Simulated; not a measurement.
# A computed series for ZrGe: pressure series

Start from ZrGe (space group Pnma, No. 62; a = 7.109 Å, b = 3.941 Å, c = 5.426 Å; a cell from a computed database, its experimental status unchecked).

Cell and atoms are relaxed at each pressure.

Levels (PAW, earlier PAW set): PBE (420 eV, no spin-orbit coupling); r2SCAN (500 eV, scalar-relativistic without spin-orbit coupling).

The base cell above is that of PBE; each level relaxes its own structures.

| case | volume per atom, PBE | volume per atom, r2SCAN |
|---|---|---|
| pressure 3 GPa | 18.57 Å³ | 18.40 Å³ |
| pressure 7 GPa | 18.06 Å³ | 17.92 Å³ |
| pressure 15 GPa | 17.23 Å³ | 17.13 Å³ |
| pressure 30 GPa | 16.07 Å³ | 16.01 Å³ |
| pressure 50 GPa | 14.95 Å³ | 14.93 Å³ |

PBE lies above r2SCAN in every row, by 0.03 Å³ to 0.17 Å³. They put the cases in the same order.

Load acts through the strain it causes; cell and atoms are relaxed under it. No phonon test of stability was made. Competing high-pressure phases were not computed. All final runs are without spin polarisation.
